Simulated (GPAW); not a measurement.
A user runs GPAW on BaF2 (P6_3/mmc, 6 atoms in the cell) and asks whether the run is sound. The aim is a self-consistent single point with DFT LDA (Perdew-Wang 92), plane waves, GPAW PAW datasets LDA (gpaw-data 1.0.1).

Cell that was meant: a = 4.4554 Å, b = 4.4554 Å, c = 6.2167 Å, α = 90.00°, β = 90.00°, γ = 120.00°.

Part of the input:

```python
from gpaw import GPAW

atoms = Atoms(['Ba', 'Ba', 'F', 'F', 'F', 'F'],
              cell=[[2.357691, 0.000000, 0.000000],
                    [-1.178845, 2.041820, 0.000000],
                    [0.000000, 0.000000, 3.289720]],
              scaled_positions=[[0.333333, 0.666667, 0.250000],
                                [0.666667, 0.333333, 0.750000],
                                [0.000000, 0.000000, 0.500000],
                                [0.000000, 0.000000, 0.000000],
                                [0.666667, 0.333333, 0.250000],
                                [0.333333, 0.666667, 0.750000]],
              pbc=True)

calc = GPAW(mode={'name': 'pw', 'ecut': 900},
[...]
            nbands=-4,
            convergence={'forces': 0.001, 'bands': -2},
            symmetry={'symmorphic': False, 'tolerance': 0.0005},
            maxiter=60,
            txt='-')

atoms.calc = calc
```

Log, with long lists cut:

```
Input parameters:
  convergence: {bands: -2,
                forces: 0.001}
  kpts: {gamma: True,
         size: (6, 6, 3)}
  maxiter: 60
   [... lines left out ...]
   5 F     -0.000001    1.361214    2.467290    ( 0.0000,  0.0000,  0.0000)

Unit cell:
           periodic     x           y           z      points  spacing
  1. axis:    yes    2.357691    0.000000    0.000000    18     0.1134
  2. axis:    yes   -1.178845    2.041820    0.000000    18     0.1134
  3. axis:    yes    0.000000    0.000000    3.289720    24     0.1371

  Lengths:   2.357691   2.357690   3.289720
  Angles:   90.000000  90.000000 119.999993

Effective grid spacing dv^(1/3) = 0.1268
     iter     time        total  log10-change:
                         energy   eigst   dens  force
iter:   1 --:--:--   371.360546   +1.93
iter:   2 --:--:--   368.592077   +1.05  -0.94
iter:   3 --:--:--   372.965660   +0.33  -1.00
iter:   4 --:--:--   381.100927   +0.24  -1.12
iter:   5 --:--:--   381.414250   -0.40  -1.67
iter:   6 --:--:--   382.011235   -0.64  -1.75
iter:   7 --:--:--   382.022771   -1.11  -2.25
iter:   8 --:--:--   381.979525   -1.30  -2.27
iter:   9 --:--:--   382.063046   -0.82  -2.07
iter:  10 --:--:--   382.065663   -0.42  -2.76
   [... lines left out ...]
iter:  20 --:--:--   382.066372c  -4.46  -4.04c
iter:  21 --:--:--   382.066375c  -4.81  -4.08c
iter:  22 --:--:--   382.066375c  -5.06  -4.29c
iter:  23 --:--:--   382.066375c  -5.33  -4.33c
iter:  24 --:--:--   382.066376c  -5.69  -4.65c
   [... 3 lines left out ...]
iter:  28 --:--:--   382.066376c  -6.98  -4.91c
iter:  29 --:--:--   382.066376c  -7.21  -4.94c
iter:  30 --:--:--   382.066376c  -7.38  -5.05c
iter:  31 --:--:--   382.066376c  -7.32  -5.09c
iter:  32 --:--:--   382.066376c  -7.64c -5.22c
iter:  33 --:--:--   382.066376c  -8.21c -5.30c -15.41c
Converged after 33 iterations.

Dipole moment: (0.000000, -0.000000, 0.000000) |e|*Ang

Energy contributions relative to reference atoms: (reference = -453011.382274)

Kinetic:       +2458.417208
Potential:     -1782.578621
External:        +0.000000
XC:            -311.479068
Entropy (-ST):   +0.000000
Local:          +17.706857
SIC:             +0.000000
--------------------------
Free energy:   +382.066376
Extrapolated:  +382.066376

Showing only first 2 kpts
 Kpt  Band  Eigenvalues  Occupancy
  0    22     66.54848    2.00000
  0    23     67.78698    2.00000
  0    24     69.67789    0.00000
  0    25     71.34708    0.00000

  1    22     61.76531    2.00000
  1    23     63.19284    2.00000
  1    24     69.14141    0.00000
  1    25     69.14143    0.00000

   [... lines left out ...]
Fermi level: 70.60009
No gap
   [... lines left out ...]
  2 F     0.00000    0.00000    0.00000
  3 F     0.00000    0.00000    0.00000
  4 F    -0.00000   -0.00000    0.00000
  5 F     0.00000    0.00000    0.00000

Stress tensor:
   -56.822287     0.000014     0.000000
     0.000014   -56.822303     0.000000
     0.000000     0.000000   -40.448046
Stress (GPa, Voigt): [-9.1039339e+03 -9.1039366e+03 -6.4804913e+03  0.0000000e+00
  0.0000000e+00  2.2000000e-03]
```

Can these results be used? Check the input.

The run is not sound. The fault is this: cell numbers converted the wrong way (times 0.529). 1 bohr is 0.529 Å, so a mix-up scales every length by 1.89 or 0.529 and the volume by 6.75 or 0.148. To fix it, give the lengths in the unit that the key or card expects. The run converged in 33 iterations without an error; against the sound input the free energy rises by 69.8 eV/atom and no clean gap remains on the mesh (levels overlap or are partly filled), against 5.65 eV before.

An input that runs soundly differs in these lines (not the only fix; some lines may just follow from the change or write a value another way):
```diff
-              cell=[[2.357691, 0.000000, 0.000000],
-                    [-1.178845, 2.041820, 0.000000],
-                    [0.000000, 0.000000, 3.289720]],
-              scaled_positions=[[0.333333, 0.666667, 0.250000],
-                                [0.666667, 0.333333, 0.750000],
-                                [0.000000, 0.000000, 0.500000],
-                                [0.000000, 0.000000, 0.000000],
-                                [0.666667, 0.333333, 0.250000],
-                                [0.333333, 0.666667, 0.750000]],
+              cell=[[4.455390, 0.000000, 0.000000],
+                    [-2.227695, 3.858481, 0.000000],
+                    [0.000000, 0.000000, 6.216670]],
+              positions=[[-0.000002, 2.572322, 1.554167],
+                         [2.227697, 1.286159, 4.662502],
+                         [0.000000, 0.000000, 3.108335],
+                         [0.000000, 0.000000, 0.000000],
+                         [2.227697, 1.286159, 1.554167],
+                         [-0.000002, 2.572322, 4.662502]],
-            maxiter=60,
+            maxiter=150,
```

With that input, the run converged in 51 iterations: free energy E − TS (from the program's reference atoms) -36.5555 eV; top of the valence band (on the code's own zero) 3.31 eV; gap on the k-point mesh 5.65 eV (DFT LDA (Perdew-Wang 92), plane waves, GPAW PAW datasets LDA (gpaw-data 1.0.1)).

On the sound input: the starting cell comes from a database of computed structures (which also holds hypothetical and non-ambient phases and stackings), without a prior relaxation at this level.
